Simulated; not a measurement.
Results of PBE (plane waves, PAW) for cubic perovskite BaHfO3.

Numerical settings: plane-wave cutoff 520 eV, 6×6×6 k mesh, perturbation theory, scalar-relativistic PAW data made under PBE.

Computed at the level's own relaxed cell.

```
CELL_PARAMETERS angstrom
      4.20628     0.00000     0.00000
      0.00000     4.20628     0.00000
      0.00000     0.00000     4.20628
ATOMIC_POSITIONS crystal
  Ba 0.00000 0.00000 0.00000
  Hf 0.50000 0.50000 0.50000
  O  0.50000 0.00000 0.50000
  O  0.00000 0.50000 0.50000
  O  0.50000 0.50000 0.00000
```

Harmonic phonon frequencies (cm⁻¹; i marks an imaginary mode; at Γ without the LO shift):

```tsv
q point	frequencies
Γ	0 0 0 95 95 95 179 179 179 203 203 203 496 496 496
X	78 78 91 91 131 169 201 201 239 267 267 394 481 481 706
M	78 79 79 83 105 177 177 278 278 297 297 404 464 550 754
```

No imaginary mode appears at these points.

At R the lowest modes, threefold degenerate, are soft but real too, at 28 cm⁻¹. So the cubic cell is stable against small distortions at Γ, X, M and R at this level.

The program is an electronic-structure code.
